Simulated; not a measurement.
Consider InP in the zinc blende structure (space group F-43m, No. 216; a = 5.878 Å). Axes: x, y, z lie along the cube axes.

Computed with PBEsol (plane waves to 420 eV, PAW, no spin-orbit coupling).

Strains are applied to the cell and any free atomic positions relax.

One change was made to it. Results:

The energy rises by 1.0 meV/atom; the gap character stays direct at Γ; the valence-band top at Γ (three highest levels, from the VBM) changes from 0.00, 0.00, 0.00 eV to 0.00, -0.06, -0.11 eV; the band gap shrinks by 0.06 eV (0.57 eV → 0.51 eV).

Task: Which change produced these results?
A) tensor shear ε_xy = +2.00 %
B) tensor shear ε_xy = +1.43 %
C) tensor shear ε_xy = +0.86 %
D) tensor shear ε_xy = +1.71 %

Result: C, tensor shear ε_xy = +0.86 %. For comparison, the band gap in the other runs: tensor shear ε_xy = +1.71 % gives 0.44 eV; tensor shear ε_xy = +2.00 % gives 0.41 eV; tensor shear ε_xy = +1.43 % gives 0.46 eV.

Semilocal Kohn–Sham gaps tend to fall short of experiment. No phonon test of stability was made. Labels are those of the standard path for the cell's own space group.

The program is a quantum-chemistry and plane-wave code.
